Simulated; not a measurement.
Related cells compared by their Bader charge of C.

Cell A: a slab of HfO2 (P2₁/c) cut along (1 1 -1), 40 atoms, oblique cell of 7.33 × 6.78 Å (44.6 Å²), symmetry P1 within 0.02 Å, 11.0 Å thick under 16 Å of vacuum, in-plane vectors held at the crystal's; planes from bottom to top: O | Hf4O4 | O3 | Hf4O8 | O3 | Hf4O4 | O | CH3, its two faces unlike (dipole correction applied); added, foreign or displaced atoms, above the top plane: CH3 bound through C to 1 Hf at 2.86 Å; spin state with PBE: net moment 1.0 μB a cell, k-point mesh 4×4×1.
```
CELL_PARAMETERS angstrom
      7.33489     0.00000     0.00000
      2.99960     6.08400     0.00000
      0.00000     0.00000    26.53791
ATOMIC_POSITIONS crystal
  Hf 0.60884 0.16671 0.33448
  Hf 0.61012 0.62652 0.35348
  Hf 0.16319 0.11603 0.35477
  Hf 0.05300 0.67783 0.34386
  O  0.46455 0.99398 0.38174
  O  0.75645 0.79574 0.31713
  O  0.94123 0.43888 0.37374
  O  0.26694 0.33043 0.32070
  O  0.62706 0.41553 0.29981
  O  0.58370 0.35710 0.39430
  O  0.29600 0.76813 0.34076
  O  0.93114 0.03173 0.33704
  Hf 0.98101 0.45684 0.45282
  Hf 0.98761 0.93399 0.47990
  Hf 0.52862 0.41696 0.47113
  Hf 0.44035 0.97401 0.46279
  O  0.84728 0.29626 0.50026
  O  0.12104 0.09530 0.43299
  O  0.32007 0.74308 0.49163
  O  0.64957 0.64751 0.44168
  O  0.02123 0.72512 0.41882
  O  0.94855 0.66459 0.51388
  O  0.67730 0.05683 0.47235
  O  0.29211 0.33355 0.46115
  Hf 0.35948 0.76366 0.57912
  Hf 0.35912 0.22467 0.60089
  Hf 0.91503 0.71363 0.58863
  Hf 0.80735 0.27291 0.57829
  O  0.20902 0.59875 0.61555
  O  0.50411 0.39553 0.55231
  O  0.70727 0.05514 0.61247
  O  0.02841 0.95213 0.55860
  O  0.38791 0.03268 0.53988
  O  0.34046 0.97090 0.63381
  O  0.03821 0.35758 0.59716
  O  0.67378 0.62126 0.59235
  C  0.40480 0.28898 0.70594
  H  0.41019 0.44660 0.70499
  H  0.26078 0.28586 0.71420
  H  0.54418 0.13801 0.71014
```

Cell B: a slab of HfO2 (P2₁/c) cut along (1 1 -1), 40 atoms, oblique cell of 7.33 × 6.78 Å (44.6 Å²), symmetry P1 within 0.02 Å, 10.9 Å thick under 16 Å of vacuum, in-plane vectors held at the crystal's; planes from bottom to top: O | Hf4O4 | O3 | Hf4O8 | O3 | Hf4O4 | O | CH3, its two faces unlike (dipole correction applied); added, foreign or displaced atoms, above the top plane: CH3 bound through C to 1 O at 1.42 Å; spin state with PBE: net moment 1.0 μB a cell, k-point mesh 4×4×1.
```xyz
40
Lattice="7.3349 0.0000 0.0000 2.9996 6.0840 0.0000 0.0000 0.0000 26.6582" Properties=species:S:1:pos:R:3 pbc="T T T"
Hf     5.0120     1.0704     8.9080
Hf     6.4046     3.8784     9.4177
Hf     1.5996     0.7644     9.4644
Hf     2.4717     4.1839     9.1676
O      3.4407     0.0206    10.1711
O      7.9878     4.8991     8.4480
O      8.2695     2.7305     9.9654
O      2.9954     2.0694     8.5503
O      5.8997     2.5832     7.9957
O      5.3778     2.2459    10.4925
O      4.5251     4.7382     9.0671
O      6.9675     0.2544     9.0147
Hf     8.6192     2.8458    12.0654
Hf    10.0934     5.7546    12.7711
Hf     5.1903     2.5837    12.5108
Hf     6.2038     5.9864    12.3546
O      7.1478     1.8794    13.3256
O      1.2299     0.6399    11.5433
O      4.6071     4.5556    13.0796
O      6.7494     3.9968    11.7497
O      2.3919     4.4611    11.1588
O      8.9728     4.1299    13.6750
O      5.1940     0.4203    12.5580
O      3.1889     2.0810    12.3214
Hf     4.9958     4.6414    15.2887
Hf     3.3646     1.6046    15.9385
Hf     8.8852     4.4429    15.6567
Hf     6.8150     1.7067    15.4137
O      3.3874     3.7354    16.3439
O      4.9522     2.4936    14.7180
O      5.4428     0.3587    16.2483
O      3.1563     5.8660    14.8365
O      3.0213     0.1944    14.4053
O      5.3961     5.9556    16.9034
O      1.3896     2.2413    15.9663
O      6.8494     3.8510    15.7859
C      5.3851     5.6456    18.2930
H      2.1337     0.4622    18.8762
H      4.6376     4.8625    18.4994
H      6.3767     5.2889    18.6171
```

Plane-wave PAW calculations with the program, its default PAW set, cutoff 420 eV. The structures are at rest with PBE, within the held lattices. Neutral cells; Fermi-Dirac smearing of at most 0.05 eV in the solids, energies taken to zero width. Larger cells are relaxed from a start prepared with the learned potential CHGNet, on a coarser mesh till forces fall under 0.03 eV/Å, which some starts already meet. No structure search was made; lower ones may exist. The runs are scalar-relativistic, without spin-orbit coupling. Spin states are those reached from the starting moments, not proven ground states. Values are for these cell sizes. A dispersion term ran beside these levels; it doesn't touch the electrons. Electrons of density maxima off the nuclei are shared among the atoms. Mean over the atoms, with the range where they differ; positive means electrons lost.

Question: What does PBE give for the Bader charge of C of each cell (e)?

Answer: 
```json
[
 {"system": "A", "PBE": "-0.26"},
 {"system": "B", "PBE": "0.43"}
]
```

With PBE the value of B exceeds that of A by 0.69 e.
